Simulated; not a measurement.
## Response to strain in BeSe

Take BeSe in the zinc blende structure (space group F-43m, No. 216; a = 5.162 Å) as the base. Axes: x, y, z lie along the cube axes.

Strains are applied to the cell and any free atomic positions relax.

All numbers come from r2SCAN, no spin-orbit coupling.

Candidates:
(a) isotropic strain −1.99 %
(b) tensor shear ε_xy = −3.99 %
(c) strain tensor (xx, yy, zz, yz, xz, xy) = (−0.79, −0.58, +1.14, −1.01, +0.50, +0.74) %

Notes on the quantities. energy relative to the base: free energy F.

Order them by energy relative to the base, highest first.

(b) tensor shear ε_xy = −3.99 % (+24 meV/atom), (a) isotropic strain −1.99 % (+16 meV/atom), (c) strain tensor (xx, yy, zz, yz, xz, xy) = (−0.79, −0.58, +1.14, −1.01, +0.50, +0.74) % (+3.8 meV/atom)

No phonon test of stability was made.
